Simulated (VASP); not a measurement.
# InSb: energy against the displacement of an atom

InSb (zinc blende, F-43m, 33.567 Å³/atom and stress up to 0.07 GPa in the relaxed cell, cube axes along x, y and z) under a displacement u of the Sb atom at (1.613, 1.613, 1.613) Å, one of 2 in the cell, and of all its periodic images, along (1, 1, 1). LDA in VASP (plane waves, PAW), 480 eV, 8×8×8 Γ-centred mesh, Methfessel-Paxton smearing 0.10 eV; the cell and the other atoms are held.

Here u stands for displacement and y for E less E0.

| displacement (Å) | E less E0 (meV/cell) |
|---|---|
| -0.180 | ? |
| -0.070 | 18.2 |
| -0.040 | 5.7 |
| -0.020 | 1.4 |
| 0.000 | 0.0 |
| 0.020 | 1.3 |
| 0.040 | 5.1 |
| 0.070 | 15.6 |

Question: Fit y against u with a parabola, and predict the withheld value at u = -0.180.

Answer: Least squares gives y = -0.06 - 15.07·u + 3455.9·u². Residuals (row less fit): 0.27, -0.37, -0.22, 0.06, 0.28, 0.23, -0.22; standard error 0.33 (degrees of freedom: 4). Twice the quadratic coefficient is the force constant of this zone-centre displacement, 6.9 ± 0.1 eV/Å². At the withheld row, y = -0.06 - 15.07 × (-0.18) + 3455.9 × (-0.18)² = 114.62 meV/cell. The calculation gives 136.2 meV/cell, 21.58 meV/cell above the prediction (15.8 % of the range of y in the table). The row lies outside the fitted rows, so this is an extrapolation. From the scatter of the fitted rows alone, a prediction at this place has a standard error of 2.08 meV/cell, so the miss is 10.4 times that.

A polynomial of degree 3 through the 12 other runs of the series gives 134.7 there, so most of the miss is curvature that the fit leaves out. This level leaves no gap over 0.05 eV at displacement -0.180, -0.070, -0.040, -0.020, 0.000 Å. Spin-orbit coupling is left out, which can shift these values for the heavy elements here. Rows are the converged runs of the series near zero and its far end, less any whose ions stayed unrelaxed beside relaxed ones; series whose fitted rows scatter by over a few per cent of the range, as at a crossing or softening among them, aren't shown in this form. Most that stay on the fit to the last digits aren't either.
